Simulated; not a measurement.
# Computed paths: interstitial Al in spinel MgAl2O4, charge state +3

System: interstitial Al in spinel MgAl2O4 (charge state +3). The numbers are results of PBE, PAW (plane waves to 420 eV), not measurements.

56-site cell at the relaxed PBE lattice, the Γ point alone, smearing 0.01 eV, spin-restricted, no finite-size correction. Energies are static. The charge state is imposed; whether it is stable for some Fermi level was not computed. Sites that were not tried may lie lower.

Barriers: single points on a 2×2×2 k-point mesh shifted by half a step at the bands' geometries.

```json
[
 {"Route": "several atoms move together, Mg the farthest", "Start site over the lowest site run (eV)": "0.00", "Hop (Å)": "2.22", "Forward barrier (eV)": "0.86", "Backward barrier (eV)": "0.86", "Neighbours at the start": "Mg at 2.40; O at 1.89, 2 O at 2.01, 2 O at 2.19, O at 2.38 Å", "Neighbours at the saddle": "Al at 2.27; O at 1.75, 2 O at 1.96, O at 2.20 Å", "Saddle order": "inconclusive, on a symmetry element", "Forward, on the band's own sampling (eV)": "0.85"}
]
```

Neighbours are those of the Mg atom that moves farthest, not of the added Al. Paths come from CI-NEB runs.  A band can be held on a symmetry element, so unchecked saddle points there may be too high. A further band (several atoms move together, Mg the farthest, 1.29 Å) gave 0.15 eV forward on its own sampling, 0.15 eV above the lowest site run, but a shoulder points to a second hump between its images, so it is not taken as a result.
